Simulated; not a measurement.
Starting structure for Al on the 1x1 (111) surface of fcc Au (the real clean face reconstructs), one in a 2x2 cell, started at the site 'bridge Au-Au (span 2.9 Å)'.

```yaml
crystal:
  lattice:
    - [5.87918, 0.00000, 0.00000]
    - [-2.93959, 5.09152, 0.00000]
    - [0.00000, 0.00000, 26.50000]
  atoms:
    - { symbol: Au, position: [0.16667, 0.33333, 0.36414] }
    - { symbol: Au, position: [0.16667, 0.83333, 0.36414] }
    - { symbol: Au, position: [0.66667, 0.33333, 0.36414] }
    - { symbol: Au, position: [0.66667, 0.83333, 0.36414] }
    - { symbol: Au, position: [0.33333, 0.16667, 0.45529] }
    - { symbol: Au, position: [0.33333, 0.66667, 0.45529] }
    - { symbol: Au, position: [0.83333, 0.16667, 0.45529] }
    - { symbol: Au, position: [0.83333, 0.66667, 0.45529] }
    - { symbol: Au, position: [0.00000, 0.00000, 0.54471] }
    - { symbol: Au, position: [0.00000, 0.50000, 0.54471] }
    - { symbol: Au, position: [0.50000, 0.00000, 0.54471] }
    - { symbol: Au, position: [0.50000, 0.50000, 0.54471] }
    - { symbol: Au, position: [0.16667, 0.33333, 0.63586] }
    - { symbol: Au, position: [0.16667, 0.83333, 0.63586] }
    - { symbol: Au, position: [0.66667, 0.33333, 0.63586] }
    - { symbol: Au, position: [0.66667, 0.83333, 0.63586] }
    - { symbol: Al, position: [0.16667, 0.08333, 0.71888] }
```

These are PBE (plane waves to 420 eV, PAW) values and carry that method's errors.

Slab: 17 atoms, 7.2 Å thick at the start under the adsorbate (thin: gaps and levels are the slab's own); k 6x6x1, smearing 0.1 eV, dipole-corrected; 8 atoms held, the rest relaxed; held to the start's symmetry, so lower structures may exist; no spin, no spin-orbit, no U, no dispersion correction. Held atoms (counted from 1): 1, 2, 3, 4, 5, 6, 7, 8.

### Question
Which atoms move most when this structure relaxes, how far, and what energy is gained?

### Answer
the energy falls by 0.34 eV. At the end it is bonded to 3 Au. In PBE it is, or lies within 0.03 eV of, the lowest of the starts that converged. Moves over a fifth of the largest (Å, atoms counted from 1):

| atom | Δx | Δy | Δz |
|---|---|---|---|
| Al17 | 0.73 | 0.42 | -0.36 |

Path of the relaxation:

| step | E − E_final (eV) | largest force component (eV/Å) |
|---|---|---|
| 1 | 0.337 | 0.880 |
| 2 | 0.179 | 0.478 |
| 3 | 0.145 | 0.425 |
| 4 | 0.105 | 0.332 |
| 6 | 0.017 | 0.119 |
| 7 | 0.000 | 0.014 |
| 8 | 0.000 | 0.014 |
| 9 | 0.000 | 0.011 |
